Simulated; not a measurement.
**How the lattice parameter a of CsCl-type PdAl (model structure) moves with the method**

No measured value is used here.

| level (code) | value (Å) |
|---|---|
| LDA | 3.017 |
| PBE | 3.077 |
| PBEsol | 3.043 |
| PBE-D4 | [?] |
| rVV10 | 3.090 |
| r²SCAN | [?] |
| r²SCAN-D4 | 3.042 |

Fill in the missing entries.


- PBE-D4, value (Å): 3.045
- r²SCAN, value (Å): 3.052

The crystal itself was run without spin with LDA, PBE, PBEsol, PBE-D4, rVV10, r²SCAN, r²SCAN-D4; a magnetic state was not tried in these runs. The program's density-functional and Hartree–Fock values are scalar-relativistic unless marked +SOC, with PAW data made under PBE.

A model structure was made by putting elements into a prototype or built by hand; it is no filed structure, need not be a known phase, and can be a saddle point held by its symmetry.
